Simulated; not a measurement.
Take WN (space group P-6m2, No. 187; a = 2.843 Å, c = 2.875 Å) as the base.

Structures relaxed with DFT with PBEsol, PAW potentials and a 420 eV plane-wave cutoff, without spin-orbit coupling.

Base:

Simulated powder pattern, Mo Kα, λ = 0.71073 Å (kinematic, ideal powder, no thermal factors, no anomalous dispersion; the 10 strongest lines at most, above 2 %, up to 2θ = 40°):

| 2θ (°) | I/Imax (%) | hkl |
|---|---|---|
| 14.20 | 40 | (001) |
| 16.60 | 90 | (100) |
| 21.91 | 100 | (101) |
| 28.63 | 8.1 | (002) |
| 28.96 | 24 | (110) |
| 32.39 | 27 | (111) |
| 33.27 | 27 | (102) |
| 33.56 | 13 | (200) |
| 36.61 | 22 | (201) |

Perturbation: a fraction x = 0.75 of the W sites is given to Cr, ordered in a cell of 8 atoms (starting symmetry Pmm2) and fully relaxed.

Starting cell:

```xyz
8
Lattice="-2.6730 0.0000 0.0000 0.0000 -4.6298 0.0000 0.0000 0.0000 5.4063" Properties=species:S:1:pos:R:3 pbc="T T T"
N     -2.6730     0.0000     0.0000
N     -2.6730     0.0000     2.7031
N     -1.3365    -2.3149     0.0000
N     -1.3365    -2.3149     2.7031
Cr    -2.6730    -3.0865     1.3516
Cr    -2.6730    -3.0865     4.0547
Cr    -1.3365    -0.7716     1.3516
W     -1.3365    -0.7716     4.0547
```

Task: How do the reflections move or split?

Result: 
Simulated powder pattern, Mo Kα, λ = 0.71073 Å (kinematic, ideal powder, no thermal factors, no anomalous dispersion; the 10 strongest lines at most, above 2 %, up to 2θ = 40°):

```json
[
 {"2θ (°)": "7.72", "I/Imax (%)": "44", "hkl": "(010)"},
 {"2θ (°)": "8.68", "I/Imax (%)": "34", "hkl": "(001)"},
 {"2θ (°)": "11.63", "I/Imax (%)": "37", "hkl": "(011)"},
 {"2θ (°)": "15.47", "I/Imax (%)": "48", "hkl": "(020)"},
 {"2θ (°)": "17.33", "I/Imax (%)": "88", "hkl": "(101)"},
 {"2θ (°)": "17.42", "I/Imax (%)": "43", "hkl": "(002)"},
 {"2θ (°)": "18.99", "I/Imax (%)": "24", "hkl": "(111)"},
 {"2θ (°)": "23.31", "I/Imax (%)": "100", "hkl": "(121)"},
 {"2θ (°)": "23.38", "I/Imax (%)": "50", "hkl": "(022)"},
 {"2θ (°)": "30.36", "I/Imax (%)": "24", "hkl": "(103)"}
]
```

The indices refer to each structure's own conventional cell; one index is shown for lines that coincide. The space group is now Pmm2 (No. 25).

These are small ordered cells, not random alloys; other orderings at the same x differ. Stability against distortions was not tested. Seeded moments were not kept for x(Cr) = 0.75, 8 atoms, Pmm2. All final runs are without spin polarisation. An odd electron count without spin: WN.
